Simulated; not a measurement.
Worked example: zone-centre phonon calculation of MoS2 (R-3m, 3 atoms in the cell).

Method of the run: LDA (PW92), PAW files made with PBE (plane waves).

```
MoS2
1.0
    1.56092     0.90120     6.19060
   -1.56092     0.90120     6.19060
    0.00000    -1.80239     6.19060
Mo S
1 2
Direct
  0.00000   0.00000   0.00000
  0.24885   0.24885   0.24885
  0.75115   0.75115   0.75115
```

Reference input (self-consistent single point, DFT, PBEsol, plane waves, PAW files made with PBE): kpoints.mp_grid.grid = 12 12 12; hamiltonian.xc = pbesol; hamiltonian.pseudopotentials = {kind: paw} (an earlier, softer set of the program's PAW files); scf.occupations.method = gaussian; scf.occupations.width = 0.2 eV. This run's input differs from it in these lines:

Input:
```diff
@@ -13,3 +13,3 @@
 hamiltonian:
-  xc: pbesol
+  xc: lda
   pseudopotentials:
@@ -21,6 +21,4 @@
     width: 0.2
-output:
-  forces: true
-  eigenvalues: true
-  stress: true
+phonons:
+  method: dfpt
```

Log, with long lists cut:

```
SCF iter   1: F=—  HF=-6584.913980 eV  |F-HF|=—  |Δ(HF+E_count)|=         —  Δρ=5.90e-2  dr2=2.31e0  ethr=3.10e-3  ⟨swp⟩=6.2  Hψ=46708  notcnv=0
all-band conjugate gradients solve this SCF's bands
preconditioner: auto → Kerker (q_TF=auto, 2.429 Å⁻¹)
SCF iter   2: F=—  HF=-6584.398018 eV  |F-HF|=—  |Δ(HF+E_count)|=   5.16e-1  Δρ=3.37e-2  dr2=8.55e-1  ethr=3.10e-3  ⟨swp⟩=2.8  Hψ=16155  notcnv=0
   [... lines left out ...]
SCF iter   8: F=—  HF=-6584.103337 eV  |F-HF|=—  |Δ(HF+E_count)|=   4.95e-5  Δρ=7.73e-6  dr2=2.52e-8  ethr=2.76e-9  ⟨swp⟩=2.3  Hψ=13263  notcnv=0
SCF iter   9: F=—  HF=-6584.103337 eV  |F-HF|=—  |Δ(HF+E_count)|=   1.03e-9  Δρ=1.00e-6  dr2=4.74e-10  ethr=9.68e-11  ⟨swp⟩=2.5  Hψ=14162  notcnv=0
SCF iter  10: F=—  HF=-6584.103337 eV  |F-HF|=—  |Δ(HF+E_count)|=  1.73e-10  Δρ=2.85e-7  dr2=3.77e-11  ethr=1.82e-12  ⟨swp⟩=2.5  Hψ=13531  notcnv=0
SCF iter  11: F=-6584.103337 eV  HF=-6584.103337 eV  |F-HF|=0.00e0  |Δ(HF+E_count)|=  1.82e-11  Δρ=5.79e-8  dr2=1.85e-12  ethr=1.00e-12  ⟨swp⟩=7.9  Hψ=46962  notcnv=0
SCF 1 converged in 11 iterations: F = -6584.103337 eV  dr2 = 1.85e-12
DFPT response loops at Γ: preconditioner auto → Kerker (q_TF=auto, 2.429 Å⁻¹) (partly filled bands, converged f_vac=0.008) …
Free energy (F): -6584.103337 eV
Internal energy: -6584.079593 eV  (E = F + TS)
E sigma→0 (E₀):  -6584.091465 eV
Entropy (-TS):   -0.023744 eV (-7.915 meV/atom)
Fermi energy:    11.228641 eV
--- Phonons (Γ-DFPT): 4 representative perturbations + reference, on 476 of 1728 k-points (Σ response iterations 12) ---
  k mesh reduced under 2 symmetry operations, with k and −k counted as one. Each operation leaves every solved perturbation unchanged …
  ASR residual: 1.481e-5 → 0.000e0 eV/Å²; symmetrization residual: 1.903e-5 eV/Å²
  ASR residual per site (eV/Å²): 1.48e-5 3.77e-6 3.77e-6
  Γ frequencies (cm⁻¹): 0.00 0.00 0.00 239.56 239.56 272.61 272.61 376.96 410.46
  non-analytic LO–TO correction: not included (Born effective charges unavailable; polar crystals: no LO–TO splitting at Γ)
```

The run converged in 11 iterations. 

Summary of the result:
- Free energy E − TS (on the zero of these files) = -6584.1033 eV
- Fermi level (on the code's own zero) = 11.23 eV
- Zone-centre frequencies (cm⁻¹; negative means imaginary) = 0, 0, 0, 240, 240, 273, 273, 377, 410

The starting cell comes from a database of computed structures (which also holds hypothetical and non-ambient phases and stackings), without a prior relaxation at this level. Its lattice was rescaled by a random factor within 2.5 % of one. Molybdenum is octahedrally coordinated here (1T-type layers), and the run gives a metal. This is not the stable, semiconducting MoS2 with trigonal-prismatic layers (2H or 3R), so the frequencies are not those of the common mineral. Spin polarisation is off.

Cost on one core of a shared machine: roughly 9 min.
